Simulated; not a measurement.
Consider the energy change from cell B to cell A (net 1 Al taken out and 1 Cu added, other atoms rearranged). Reaction: cell B + Cu (fcc) → cell A + Al (fcc). A negative value means that the right-hand side lies lower.

Cell A: a cell of composition Al131Cu, 2.65 g/cm³, strained in plane, with a, b and their angle held at those of Al (fcc, Fm-3m); spin state with PBE: run without spin, k-point mesh 5×3×2.
```xyz
132
Lattice="8.0811 0.0000 0.0000 0.0000 12.7685 0.4777 0.0000 0.8598 21.8629" Properties=species:S:1:pos:R:3 pbc="T T T"
Cu     0.0000     7.8188     2.9471
Al     0.0000     3.9713     1.3655
Al     0.0000    -0.1721     0.0264
Al     1.6186     6.2154     1.7158
Al     1.9051     1.9587     0.1375
Al     2.0293     9.5467     3.3461
Al     2.0598     8.4739     0.2285
Al     2.1311     3.3762     2.8904
Al     2.0234    12.1500     2.2059
Al     0.0000     5.2401     3.7910
Al     0.0000     1.3889     2.3103
Al     0.0000    10.0712     1.6893
Al     0.0000     6.3892     6.4116
Al     0.0000     2.6067     4.8123
Al     0.0000    11.5477     4.0710
Al     2.0150     4.4825     5.5914
Al     2.0302     0.7320     4.1682
Al     2.0174     8.2751     7.1351
Al     2.0303     7.0587     4.4794
Al     2.0166     1.8675     6.7445
Al     2.0217    10.8355     5.9006
Al     0.0000     3.7629     7.4430
Al     0.0000    -0.0193     6.0821
Al     0.0000     8.9565     5.2749
Al     0.0000     4.9748    10.0389
Al     0.0000     1.1173     8.5860
Al     0.0000    10.1319     7.8746
Al     2.0229     3.0978     9.3055
Al     2.0240    11.9992     8.4841
Al     2.0089     6.9360    10.9088
Al     2.0227     5.7016     8.2562
Al     2.0172     0.4902    10.4694
Al     2.0173     9.4239     9.8490
Al     0.0000     2.4249    10.9838
Al     0.0000    11.2089    10.4503
Al     0.0000     7.6032     9.0710
Al     0.0000     8.3601    20.1124
Al     0.0000     4.5907    20.7280
Al     2.0809     6.5389    20.8278
Al     2.0137    10.3234    19.2710
Al     2.0526     4.0168    19.1006
Al     2.0149    12.9112    20.6164
Al     0.0000     6.0566    18.5295
Al     0.0000     2.1088    19.6387
Al     0.0000    10.9470    20.9973
Al     0.0000     7.3704    15.9531
Al     0.0000     3.4687    17.2048
Al     0.0000    12.3015    18.6626
Al     2.0333     5.4195    16.6343
Al     2.0049     1.5065    17.7142
Al     2.0254     9.2250    15.2592
Al     2.0313     7.8780    18.0203
Al     2.0189     2.9137    15.2740
Al     2.0197    11.6718    16.7481
Al     0.0000     4.8076    14.7611
Al     0.0000     0.8859    15.8254
Al     0.0000     9.7538    17.3558
Al     0.0000     6.0436    12.4422
Al     0.0000     2.3531    13.5436
Al     0.0000    11.0620    14.7906
Al     2.0295     4.0543    12.3421
Al     2.0210    13.1379    14.3928
Al     2.0249     6.7612    14.0594
Al     2.0202    10.6270    12.5505
Al     0.0000    12.7000    12.6665
Al     0.0000     8.7098    13.0948
Al     4.0406     7.6052     2.3888
Al     4.0406     5.0044     1.1573
Al     4.0406    -0.0739     0.0003
Al     6.4626     6.2154     1.7158
Al     6.1761     1.9587     0.1375
Al     6.0519     9.5467     3.3461
Al     6.0214     8.4739     0.2285
Al     5.9500     3.3762     2.8904
Al     6.0577    12.1500     2.2059
Al     4.0406     5.2235     3.8238
Al     4.0406     1.5203     2.1708
Al     4.0406    10.2084     1.6738
Al     4.0406     6.3993     6.4173
Al     4.0406     2.5831     4.8577
Al     4.0406    11.5918     4.0632
Al     6.0662     4.4825     5.5914
Al     6.0509     0.7320     4.1682
Al     6.0637     8.2751     7.1351
Al     6.0508     7.0587     4.4794
Al     6.0645     1.8675     6.7445
Al     6.0594    10.8355     5.9006
Al     4.0406     3.7673     7.4414
Al     4.0406    -0.0277     6.0955
Al     4.0406     8.9355     5.1947
Al     4.0406     4.9735    10.0370
Al     4.0406     1.1324     8.5883
Al     4.0406    10.1138     7.8384
Al     6.0582     3.0978     9.3055
Al     6.0571    11.9992     8.4841
Al     6.0722     6.9360    10.9088
Al     6.0584     5.7016     8.2562
Al     6.0640     0.4902    10.4694
Al     6.0638     9.4239     9.8490
Al     4.0406     2.4268    10.9847
Al     4.0406    11.1818    10.4533
Al     4.0406     7.6097     9.0909
Al     4.0406     8.4102    20.0846
Al     4.0406     4.3288    20.9547
Al     6.0002     6.5389    20.8278
Al     6.0674    10.3234    19.2710
Al     6.0285     4.0168    19.1006
Al     6.0662    12.9112    20.6164
Al     4.0406     5.9881    18.6605
Al     4.0406     2.0427    19.5397
Al     4.0406    11.0002    20.9739
Al     4.0406     7.3420    15.9982
Al     4.0406     3.4643    17.1701
Al     4.0406    12.2931    18.6352
Al     6.0478     5.4195    16.6343
Al     6.0763     1.5065    17.7142
Al     6.0557     9.2250    15.2592
Al     6.0498     7.8780    18.0203
Al     6.0623     2.9137    15.2740
Al     6.0614    11.6718    16.7481
Al     4.0406     4.8040    14.7298
Al     4.0406     0.8856    15.8280
Al     4.0406     9.7507    17.3527
Al     4.0406     6.0742    12.4220
Al     4.0406     2.3430    13.5424
Al     4.0406    11.0714    14.7998
Al     6.0516     4.0543    12.3421
Al     6.0601    13.1379    14.3928
Al     6.0562     6.7612    14.0594
Al     6.0609    10.6270    12.5505
Al     4.0406    12.6914    12.6609
Al     4.0406     8.7176    13.1358
```

Cell B: a cell of composition Al132, 2.62 g/cm³, strained in plane, with a, b and their angle held at those of Al (fcc, Fm-3m); spin state with PBE: run without spin, k-point mesh 5×3×2.
```
Al
1.0
    8.08113     0.00000     0.00000
    0.00000    12.77646     0.15437
    0.00000     0.27786    21.90612
Al
132
Direct
  0.00000   0.59913   0.09616
  0.00000   0.30906   0.05519
  0.00000   0.99338   0.99971
  0.25000   0.45957   0.06797
  0.25000   0.15585   0.00358
  0.25000   0.74820   0.13515
  0.25000   0.65130   0.99980
  0.25000   0.25310   0.13269
  0.25000   0.95316   0.07946
  0.00000   0.40777   0.16201
  0.00000   0.10702   0.10287
  0.00000   0.80080   0.05872
  0.00000   0.50188   0.27928
  0.00000   0.20159   0.21996
  0.00000   0.90336   0.16702
  0.25000   0.35229   0.24830
  0.25000   0.05263   0.19165
  0.25000   0.64851   0.31054
  0.25000   0.55149   0.18946
  0.25000   0.14737   0.30835
  0.25000   0.84771   0.25170
  0.00000   0.29664   0.33298
  0.00000   0.99841   0.28004
  0.00000   0.69812   0.22072
  0.00000   0.39920   0.44128
  0.00000   0.09298   0.39713
  0.00000   0.79223   0.33799
  0.25000   0.24684   0.42054
  0.25000   0.94690   0.36731
  0.25000   0.54870   0.50020
  0.25000   0.45180   0.36485
  0.25000   0.04415   0.49642
  0.25000   0.74043   0.43203
  0.00000   0.20662   0.50029
  0.00000   0.89094   0.44481
  0.00000   0.60087   0.40384
  0.00000   0.58922   0.90612
  0.00000   0.28755   0.94130
  0.25000   0.44625   0.93761
  0.25000   0.74019   0.86623
  0.25000   0.24562   0.86467
  0.25000   0.94337   0.92160
  0.00000   0.40445   0.83873
  0.00000   0.09562   0.89315
  0.00000   0.79048   0.94281
  0.00000   0.50499   0.71992
  0.00000   0.20106   0.77856
  0.00000   0.89600   0.83356
  0.25000   0.35433   0.75137
  0.25000   0.04756   0.80801
  0.25000   0.65214   0.68804
  0.25000   0.54786   0.81196
  0.25000   0.15244   0.69199
  0.25000   0.84567   0.74863
  0.00000   0.30400   0.66644
  0.00000   0.99894   0.72144
  0.00000   0.69501   0.78008
  0.00000   0.40952   0.55719
  0.00000   0.10438   0.60685
  0.00000   0.79555   0.66127
  0.25000   0.25663   0.57840
  0.25000   0.95438   0.63533
  0.25000   0.45981   0.63377
  0.25000   0.75375   0.56239
  0.00000   0.91245   0.55870
  0.00000   0.61078   0.59388
  0.50000   0.59913   0.09616
  0.50000   0.30906   0.05519
  0.50000   0.99338   0.99971
  0.75000   0.45957   0.06797
  0.75000   0.15585   0.00358
  0.75000   0.74820   0.13515
  0.75000   0.65130   0.99980
  0.75000   0.25310   0.13269
  0.75000   0.95316   0.07946
  0.50000   0.40777   0.16201
  0.50000   0.10702   0.10287
  0.50000   0.80080   0.05872
  0.50000   0.50188   0.27928
  0.50000   0.20159   0.21996
  0.50000   0.90336   0.16702
  0.75000   0.35229   0.24830
  0.75000   0.05263   0.19165
  0.75000   0.64851   0.31054
  0.75000   0.55149   0.18946
  0.75000   0.14737   0.30835
  0.75000   0.84771   0.25170
  0.50000   0.29664   0.33298
  0.50000   0.99841   0.28004
  0.50000   0.69812   0.22072
  0.50000   0.39920   0.44128
  0.50000   0.09298   0.39713
  0.50000   0.79223   0.33799
  0.75000   0.24684   0.42054
  0.75000   0.94690   0.36731
  0.75000   0.54870   0.50020
  0.75000   0.45180   0.36485
  0.75000   0.04415   0.49642
  0.75000   0.74043   0.43203
  0.50000   0.20662   0.50029
  0.50000   0.89094   0.44481
  0.50000   0.60087   0.40384
  0.50000   0.58922   0.90612
  0.50000   0.28755   0.94130
  0.75000   0.44625   0.93761
  0.75000   0.74019   0.86623
  0.75000   0.24562   0.86467
  0.75000   0.94337   0.92160
  0.50000   0.40445   0.83873
  0.50000   0.09562   0.89315
  0.50000   0.79048   0.94281
  0.50000   0.50499   0.71992
  0.50000   0.20106   0.77856
  0.50000   0.89600   0.83356
  0.75000   0.35433   0.75137
  0.75000   0.04756   0.80801
  0.75000   0.65214   0.68804
  0.75000   0.54786   0.81196
  0.75000   0.15244   0.69199
  0.75000   0.84567   0.74863
  0.50000   0.30400   0.66644
  0.50000   0.99894   0.72144
  0.50000   0.69501   0.78008
  0.50000   0.40952   0.55719
  0.50000   0.10438   0.60685
  0.50000   0.79555   0.66127
  0.75000   0.25663   0.57840
  0.75000   0.95438   0.63533
  0.75000   0.45981   0.63377
  0.75000   0.75375   0.56239
  0.50000   0.91245   0.55870
  0.50000   0.61078   0.59388
```

Reference: Al (fcc, Fm-3m), 4 atoms in the cell, the relaxed perfect crystal repeated, atoms not moved again, k-point mesh 5×3×55 on the run's own vectors.

Reference: Cu (fcc, Fm-3m), 1 atom in the cell; spin state with PBE: run without spin, k-point mesh 28×28×28 on the run's own vectors. Conventional cell: a = 3.629 Å, b = 3.629 Å, c = 3.629 Å, α = 90.00°, β = 90.00°, γ = 90.00°.

All numbers come from an electronic-structure code, plane waves with PAW, its PAW set soft_1, cutoff 420 eV, 500 eV for r2SCAN. The structures are at rest with PBE, within the held lattices; other levels are single points on them. Neutral cells; Fermi-Dirac smearing of at most 0.10 eV in the solids, energies taken to zero width. The lattices are those relaxed with PBE or held as stated, so at other levels the solids can be strained, which adds to the spread. Larger cells are relaxed from a start prepared with the learned potential CHGNet, on a coarser mesh till forces fall under 0.03 eV/Å, which some starts already meet. A dispersion term (D3(BJ), or D4 for r2SCAN) was computed beside these levels and is taken off wherever the name lacks it. Space groups of crystals are read within 0.01 Å. Nuclei at rest; no vibrational terms. No structure search was made; lower ones may exist. No correction for cell size. Cell A has symmetry Pm within 0.02 Å and got no random move, so less symmetric positions, which may lie lower, weren't tried. Cell B has symmetry P2/m within 0.02 Å and got no random move, so less symmetric positions, which may lie lower, weren't tried.

Task: What value does PBE give?

Result: -0.26 eV, for cell B + Cu (fcc) → cell A + Al (fcc).

Task: What do the other levels give, and how wide is the spread?

Result: 
| Method | value (eV) | less PBE |
|---|---|---|
| r2SCAN | -0.15 | 0.11 |

The levels shown span 0.11 eV, from PBE (-0.26) to r2SCAN (-0.15).
